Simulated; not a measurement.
Abridged output:

```
Pseudopotential: Bi, paw, valence charge 15
Pseudopotential: Te, paw, valence charge 16
Crystal: 5 atoms, lattice volume = 174.977 Å³
Basis set: ecut = 500 eV, 4389 PW (Γ), exchange–correlation on 320×320×320 points (64 copies of the dense FFT grid, shifted against one another)
Bands: 44, of which v1, the nominal top of the filled ones, is band 39 counted from 1 (38 counted from 0)
Symmetry: 12 space group operations
k-points: 85 of 729
Functional: x = r2scan, c = r2scan + rvv10(b = 11.95, C = 0.0093); τ floored in thin density (d = 2e-4 eV/Å³)
SCF iter   1: F=—  HF=-45795.237826 eV  |F-HF|=—  |Δ(HF+E_count)|=         —  Δρ=3.12e-3  dr2=2.72e-2  dr2_τ=5.39e-3  ethr=1.77e-3  ⟨swp⟩=7.8  Hψ=15565  notcnv=0
SCF iter   2: F=—  HF=-45795.260610 eV  |F-HF|=—  |Δ(HF+E_count)|=   2.28e-2  Δρ=1.81e-3  dr2=5.35e-3  dr2_τ=2.52e-4  ethr=3.49e-5  ⟨swp⟩=2.0  Hψ=5585  notcnv=0  defer=5
SCF 1 converged in 9 iterations: F = -45795.263226 eV  dr2 = 8.25e-11
SCF converged after 9 iterations
Free energy (F): -45795.263226 eV
Internal energy: -45795.263217 eV  (E = F + TS)
E sigma→0 (E₀):  -45795.263222 eV
Entropy (-TS):   -0.000008 eV (-0.002 meV/atom)
Fermi energy:    8.878067 eV
--- Forces (eV/Å), atoms counted from 1 ---
  atom   1  Bi     0.00000000     0.00000000    -0.00055716
  atom   2  Bi     0.00000000    -0.00000000     0.00055716
  atom   3  Te    -0.00000000     0.00000000     0.00000000
  atom   4  Te     0.00000000     0.00000000    -0.00104124
  atom   5  Te     0.00000000    -0.00000000     0.00104124
--- Stress (GPa, compression-positive) ---
        0.001971       0.000000       0.000000
        0.000000       0.001971       0.000000
        0.000000       0.000000      -0.004367
  P = ⅓ Tr σ = -0.0001 GPa (-0.001 kbar)
```

Q: What was computed, and what are the main results?

A: Bi2Te3, 5 atoms in the cell, with r2SCAN+rVV10, PAW, 500 eV (spin-orbit coupling left out). The last SCF converged to F = -45795.263226 eV, or -9159.0526 eV per atom, at a pressure of 0.00 GPa. The total energy compares only with runs of the same code, potentials and settings.

Spin-orbit coupling, missing from the scalar runs, can matter with Bi and Te. Stability against distortions was not tested. The cell was made from Sb2Te3 by this change: Sb → Bi.
